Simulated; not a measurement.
Start from SrTiO₃ in the cubic perovskite structure (space group Pm-3m, No. 221; a = 3.936 Å).

(Cell as relaxed with PBE.)

Levels (PAW): PBE (420 eV, no spin-orbit coupling); PBEsol (420 eV, no SOC).

Each level relaxes its own structure.

| base | PBE | PBEsol |
|---|---|---|
| volume per atom | 12.20 Å³ | 11.78 Å³ |
| lattice parameter a | 3.936 Å | 3.891 Å |
| band gap | 1.84 eV | 1.85 eV |

Modification: Ba takes the place of Sr on all its sites, then cell and atoms are relaxed.

| quantity | PBE | PBEsol |
|---|---|---|
| shift of the gap caused by the change | -0.06 eV | ? |
| lattice parameter a | 4.019 Å | ? |

### Question
What does PBEsol give?

### Answer

- shift of the gap caused by the change, PBEsol: -0.04 eV
- lattice parameter a, PBEsol: 3.970 Å

PBE's shift of the gap caused by the change lies 0.02 eV below PBEsol's; PBE's lattice parameter a lies 0.049 Å above PBEsol's (1.2 %). Neither level is exact; PBEsol is the comparison here, not a measurement.

Stability against distortions was not tested. All final runs are without spin polarisation. Many cubic perovskites are stable only at high temperature; tilts and polar distortions were not tested. This is not the structure that BaTiO3 has at room temperature and ambient pressure.
